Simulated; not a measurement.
Response to strain in MgSe

The reference is MgSe in the rock salt structure (space group Fm-3m, No. 225; a = 5.5083 Å). Axes: x, y, z lie along the cube axes.

Strains are applied to the cell and any free atomic positions relax; under biaxial strain the out-of-plane vector relaxes too.

Levels (PAW, earlier PAW set): PBE (420 eV, no SOC); r2SCAN (500 eV, without spin-orbit coupling).

The base cell above is that of PBE; each level relaxes its own structures.

| case | band gap, PBE | band gap, r2SCAN |
|---|---|---|
| biaxial strain +1.48 %, plane normal [001], relaxed out of plane | 1.64 eV | 2.34 eV |
| biaxial strain +2.61 %, plane normal [001], relaxed out of plane | 1.55 eV | 2.25 eV |
| biaxial strain +4.98 %, plane normal [001], relaxed out of plane | 1.41 eV | 2.09 eV |
| biaxial strain −4.10 %, plane normal [111], relaxed out of plane | 1.59 eV | 2.29 eV |
| biaxial strain +2.17 %, plane normal [111], relaxed out of plane | 1.51 eV | 2.21 eV |
| isotropic strain −4.33 % | 1.99 eV | 2.71 eV |
| isotropic strain −1.32 % | 1.84 eV | 2.55 eV |
| isotropic strain +5.85 % | 1.44 eV | 2.17 eV |
| uniaxial strain ε_yy = +3.05 % | 1.59 eV | 2.30 eV |
| uniaxial strain ε_zz = +0.85 % | 1.72 eV | 2.43 eV |
| strain tensor (xx, yy, zz, yz, xz, xy) = (−0.11, +0.88, +1.26, +0.52, +0.92, +0.81) % | 1.62 eV | 2.32 eV |
| tensor shear ε_yz = −3.66 % | 1.28 eV | 1.95 eV |

PBE lies below r2SCAN in every row, by 0.67 eV to 0.73 eV. Near ties aside, they put the cases in the same order.

Stability against distortions was not tested.
